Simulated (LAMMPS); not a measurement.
Consider hot disordered C (made from a diamond-structure crystal), 64 atoms, cooled from 5500 K to 300 K at 5e+13 K/s, at a fixed density of 1.8 g/cm³ in molecular dynamics.

Method: classical MD, pair style airebo 3.0 1 1, file CH.airebo (LAMMPS).

| angle (°) | probability per degree, C-C-C |
|---|---|
| 52.50 | 0.0000 |
| 55.50 | 0.0007 |
| 58.50 | 0.0022 |
| 61.50 | 0.0017 |
| 64.50 | 0.0007 |
| 67.50 | 0.0000 |
| 70.50 | 0.0000 |
| 73.50 | 0.0000 |
| 76.50 | 0.0000 |
| 79.50 | 0.0000 |
| 82.50 | 0.0000 |
| 85.50 | 0.0000 |
| 88.50 | 0.0000 |
| 91.50 | 0.0003 |
| 94.50 | 0.0004 |
| 97.50 | 0.0013 |
| 100.5 | 0.0011 |
| 103.5 | 0.0055 |
| 106.5 | 0.0102 |
| 109.5 | 0.0215 |
| 112.5 | 0.0427 |
| 115.5 | 0.0446 |
| 118.5 | 0.0439 |
| 121.5 | 0.0467 |
| 124.5 | 0.0357 |
| 127.5 | 0.0232 |
| 130.5 | 0.0128 |
| 133.5 | 0.0101 |
| 136.5 | 0.0081 |
| 139.5 | 0.0033 |
| 142.5 | 0.0022 |
| 145.5 | 0.0012 |
| 148.5 | 0.0008 |
| 151.5 | 0.0006 |
| 154.5 | 0.0012 |
| 157.5 | 0.0011 |
| 160.5 | 0.0015 |
| 163.5 | 0.0022 |
| 166.5 | 0.0011 |
| 169.5 | 0.0015 |
| 172.5 | 0.0018 |
| 175.5 | 0.0012 |
| 178.5 | 0.0002 |

Main features:
- state found: glass
- most common C-C-C angle: a flat top over the 3° bins centred on 112.5° to 121.5°, whose differences are within the noise of one 64-atom glass (mean of all 120°)

Caution: the crystal lost its order only once it was widened to this density. Caution: held at this density, the model's glass at 300 K is under a tension of about 13 GPa, so it isn't the glass of ambient pressure.
